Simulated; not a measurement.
The reference is GeS in the GeS type structure (space group Pnma, No. 62; a = 10.6609 Å, b = 3.6812 Å, c = 4.3557 Å; layered, stacked along the Cartesian x axis). Axes: x, y, z lie along a, b, c of the conventional cell.

Structures relaxed with DFT with PBE-D3(BJ), PAW potentials and a 420 eV plane-wave cutoff, no SOC.

Base:

Simulated powder pattern, Co Kα, λ = 1.79026 Å (kinematic, ideal powder, no thermal factors, no anomalous dispersion; the 14 strongest lines at most, above 2 %, up to 2θ = 90°):

```
2θ (°)  I/Imax (%)    hkl
------  ----------  -----
30.78           72  (201)
34.38           33  (210)
37.13           47  (011)
38.45          100  (111)
39.25           63  (400)
47.90           28  (311)
49.61           19  (102)
55.13           30  (411)
58.01           21  (112)
58.20           22  (020)
63.59           26  (511)
65.36           14  (312)
67.29           16  (221)
72.46           21  (420)
```

It is then changed as follows: biaxial strain +1.69 %, plane normal [001], relaxed out of plane (Cartesian); in-plane vectors clamped, the third vector and the atoms free.

### Question
Predict the new powder pattern.

### Answer

Simulated powder pattern, Co Kα, λ = 1.79026 Å (kinematic, ideal powder, no thermal factors, no anomalous dispersion; the 14 strongest lines at most, above 2 %, up to 2θ = 90°):

```tsv
2θ (°)	I/Imax (%)	hkl
31.03	59	(201)
33.79	31	(210)
37.15	39	(011)
38.42	100	(111)
38.57	60	(400)
47.59	26	(311)
50.79	17	(102)
54.62	26	(411)
57.14	22	(020)
58.81	19	(112)
62.86	28	(511)
65.87	14	(312)
66.45	14	(221)
71.07	20	(420)
```

The indices refer to the base's conventional cell; one index is shown for lines that coincide.

No phonon test of stability was made. The D3 term's C6 switches between coordination references near this geometry, which can add small steps to energies.
